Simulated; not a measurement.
TaRh3 (Pm-3m, No. 221)

The numbers are results of PBE (PAW), not measurements.

Settings: plane-wave cutoff 500 eV, no spin polarisation, scalar-relativistic PAW data made under PBE.

Cell: relaxed at this level.

```json
{
  "equilibrium_volume_per_atom": "14.74 Å³/atom",
  "lattice_parameter_a": "3.892 Å"
}
```

Spin–orbit coupling is not included.

The computed numbers hold no vibrational or temperature effects.
